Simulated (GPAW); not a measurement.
Short convergence ladders for W (Im-3m, 1 atom in the cell)

```
W
1.0
   -1.57210     1.57210     1.57210
    1.57210    -1.57210     1.57210
    1.57210     1.57210    -1.57210
W
1
Direct
  0.00000   0.00000   0.00000
```

Base method: PBE, GPAW PAW datasets PBE (gpaw-data 1.0.1) (plane waves; GPAW 25.7.0).

Base settings: mode = pw; ecut = 600 eV; xc = PBE; kpts = 13 13 13; mesh shift (steps) = 0 0 0; occupations.name = fermi-dirac; occupations.width = 0.1 eV; nbands = -5; symmetry.symmorphic = false; symmetry.tolerance = 0.0005.

The count of work is k-points × plane waves × bands × iterations; it is no time. Core times come from one kind of shared machine, to one figure; runs under 30 s give none.

**The width of Fermi-Dirac smearing**

In this ladder: kpts = 21 21 21.

Narrow widths need finer meshes than wide ones, so the last steps can hold mesh noise.

Only quantities that move along the ladder and can be compared are tabulated; pressure is left out, as mesh noise can rule it at narrow widths, and forces are zero by symmetry.

```tsv
occupations.width	free energy less the last step's (meV/atom)	energy extrapolated to zero width less the last step's (meV/atom)
1 eV	-1155.94	182.21
0.5 eV	-225.83	32.56
0.3 eV	-72.92	1.61
0.2 eV	-31.48	-1.86
0.1 eV	-7.01	-0.96
0.05 eV	0.00	0.00
```

Widest occupations.width that holds the free energy within 5 meV/atom: not settled: the last two steps still differ by 7.0 meV/atom, over half the tolerance, so the ladder does not show it.

Widest occupations.width that holds the energy extrapolated to zero width within 0.5 meV/atom: not settled: the last two steps still differ by 0.96 meV/atom, over half the tolerance, so the ladder does not show it.

The extrapolation to zero width removes most of the smearing's effect on the energy.

**The width of Methfessel-Paxton smearing**

In this ladder: kpts = 21 21 21; occupations.name = methfessel-paxton; occupations.order = 1.

Narrow widths need finer meshes than wide ones, so the last steps can hold mesh noise.

Only quantities that move along the ladder and can be compared are tabulated; pressure is left out, as mesh noise can rule it at narrow widths, and forces are zero by symmetry.

| occupations.width | free energy less the last step's (meV/atom) |
|---|---|
| 0.5 eV | -1.89 |
| 0.3 eV | -1.26 |
| 0.2 eV | -0.48 |
| 0.1 eV | -0.02 |
| 0.05 eV | 0.00 |

Widest occupations.width that holds the free energy within 1 meV/atom of the last step, with all finer ones: 0.2 eV; the step before is off by 1.3 meV/atom.

**The mesh under tetrahedron occupations**

In this ladder: occupations.name = improved-tetrahedron-method; occupations.width = default.

Only quantities that move along the ladder and can be compared are tabulated.

| kpts | free energy less the last step's (meV/atom) | pressure (GPa) | count of work / last | core time / last (rough) |
|---|---|---|---|---|
| 6 6 6 | 6.45 | 12.53 | 0.011 | – |
| 8 8 8 | 4.04 | 12.89 | 0.022 | – |
| 9 9 9 | -0.89 | 12.76 | 0.027 | – |
| 12 12 12 | -0.85 | 12.45 | 0.074 | – |
| 14 14 14 | 3.89 | 12.31 | 0.090 | – |
| 18 18 18 | 1.04 | 12.25 | 0.15 | – |
| 22 22 22 | 0.40 | 12.16 | 0.26 | 0.6 |
| 27 27 27 | 0.14 | 12.08 | 0.40 | 0.8 |
| 34 34 34 | 0.00 | 12.01 | 1.0 | 1 |

Coarsest kpts that holds the free energy within 2 meV/atom of the last step, with all finer ones: 18 18 18, at 0.15 of the last step's count of work; the step before is off by 3.9 meV/atom.

State of the pressure at the end of the ladder: still drifting one way, by 0.15 GPa over the last two steps, so the last step is no safe reference.

On the base run: the starting cell has typed, rounded lattice constants, without a prior relaxation at this level. Its lattice was rescaled by up to half a per cent. Spin polarisation is off. In the base run, with a pressure of about 12 GPa the cell is away from its equilibrium volume at this level.

Left out of this page: 4 runs of the series outside the window shown, repeating another row's setting, or not comparable; 1 run of the series unsound by tests on forces, stress, charge or solver warnings.
